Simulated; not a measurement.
## Magnetic orders in VPbO3

Start from VPbO$_{3}$ (space group P4mm, No. 99; a = 3.798 Å, c = 5.028 Å; ferromagnetic).

Each order is relaxed in cell and atoms; arrows give the starting signs on the magnetic atoms.

All numbers come from PBE, no spin-orbit coupling.

### Question
Only one of these has no band gap. Which?
A. non-magnetic
B. ↑↓ start, q = (1/2, 1/2, 0), 10 atoms
C. ↑↓ start, q = (0, 1/2, 0), 10 atoms

### Answer
A, non-magnetic. Computed: ↑↓ start, q = (1/2, 1/2, 0), 10 atoms: 0.47 eV; ↑↓ start, q = (0, 1/2, 0), 10 atoms: 0.36 eV; non-magnetic: zero

The magnetic state is the one reached from the starting moments; the real material's order can differ, and small cells can't hold many antiferromagnetic ones. Spin-orbit coupling, missing from the scalar runs, can matter with Pb. Whether these cells are dynamically stable was not tested. No Hubbard U is applied, and correlation can decide whether such a compound is a metal. Where the two band edges lie in opposite spin channels, the gap is a spin-flip gap. Spin-polarised in the final run: ↑↓ start, q = (1/2, 1/2, 0), 10 atoms, base and ↑↓ start, q = (0, 1/2, 0), 10 atoms; the other runs are not.
